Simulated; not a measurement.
**OH on the 1x1 (101) surface of tetragonal ZrO2 (a metastable polymorph) (cut with top plane O), one in a 2x1 cell, started at the site 'over Zr at depth 1.0 Å'**

These are PBE (plane waves to 420 eV, PAW) values and carry that method's errors.

Slab: 38 atoms, 7.6 Å thick at the start under the adsorbate (thin: gaps and levels are the slab's own); k 3x3x1, smearing 0.01 eV, dipole-corrected; 16 atoms held, the rest relaxed; no symmetry held; spin-polarised, ending with about 1.0 μB a cell; orders that need a larger cell were not tried, no spin-orbit, no U, no dispersion correction. At the end it is bonded to Zr. In PBE this state lies 0.03 eV over the lowest of the starts that converged ('over O at depth 1.5 Å').

| Property | Result |
|---|---|
| energy of the end state, in which the adsorbate broke or entered a bond of the host, against H2O(g) − ½ H2(g) | 33.6 kcal/mol |
| change of the step from the bottom to the top vacuum level, against the clean slab | -0.066 eV |
| energy released by relaxation | 1.02 eV |
| height of the binding atom over the mean of the host atoms within 0.3 Å of the top one | 0.910 Å |
| magnetic moment of the cell | 1.00 μB |
| largest move of a host atom | 0.59 Å |
| note | in the relaxation the adsorbate left its starting site by 0.5 Å |
| cost | roughly 26 core-minutes |

A negative adsorption energy means that the adsorbate is more stable on the surface than in its reference.
